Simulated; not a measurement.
Surface energy of the (322) surface of bcc Nb in its 1x1 cell, outermost plane spacing 0.40 Å in the ideal cut, worked from total energies, which count from the potentials' own zero.

Level of theory: RPBE, at the PBE geometry (plane waves to 420 eV, PAW).

Set-up: 27 atoms, 10.4 Å thick at the start (thin: gaps and levels are the slab's own); mesh 8x4x1; 0.1 eV smearing; dipole correction on; single point; on the structure that PBE left under its start's symmetry; no spin, no spin-orbit, no U.

```json
[
 {"quantity": "slab, Nb27", "value": "-123085.1834 eV"},
 {"quantity": "bulk cell, Nb, on the slab's in-plane mesh", "value": "-4559.1767 eV"},
 {"quantity": "area of one face", "value": "45.198 Å²"}
]
```

Q: What surface energy follows, as the mean over the slab's two faces?

A: the slab holds N = 27 bulk cells, so E(slab) − N·E(bulk) = 12.587 eV. Divided by 2A = 90.40 Å² this is 139.2 meV/Å², and with 1 eV/Å² = 16.02 J/m², γ = 2.23 J/m².
